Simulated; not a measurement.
**CO on the 1x1 (100) surface of monoclinic ZrO2 (cut with top plane 2 O), one in a 1x1 cell, started at the site 'hollow O-O-O over O at depth 6.9 Å'**

Host crystal: monoclinic ZrO2, with a band gap (PBE, scalar-relativistic without spin-orbit coupling).

Calculation: PBE (plane waves to 420 eV, PAW).

Slab: 26 atoms, 9.4 Å thick at the start under the adsorbate (thin: gaps and levels are the slab's own); k 4x4x1, smearing 0.01 eV, dipole-corrected; 12 atoms held, the rest relaxed; no symmetry held; no spin, no spin-orbit, no U, no dispersion correction. At the end it is bonded to Zr. In PBE it is, or lies within 0.03 eV of, the lowest of the starts that converged.

```
Quantity                                                                                                                                                           Value
--------------------------------------------------------------------------------------  --------------------------------------------------------------------------------
adsorption energy against CO(g)                                                                                                                                 -0.46 eV
gap of the slab on its k-mesh                                                                                                                                    3.15 eV
highest filled level below the top vacuum level                                                                                                                  6.47 eV
change of the step from the bottom to the top vacuum level, against the clean slab                                                                              -0.79 eV
energy released by relaxation                                                                                                                                    0.22 eV
height of the binding atom over the mean of the host atoms within 0.3 Å of the top one                                                                           1.167 Å
nearest host atoms of the binding atom                                                                                            Zr at 2.56 Å, O at 2.90 Å, O at 2.99 Å
largest move of a host atom                                                                                                                                       0.10 Å
caution                                                                                 the clean host was not checked against rearrangement in a larger or rattled cell
cost                                                                                                                              about 11 core-minutes (a rough figure)
```

A negative adsorption energy means that the adsorbate is more stable on the surface than in its reference.
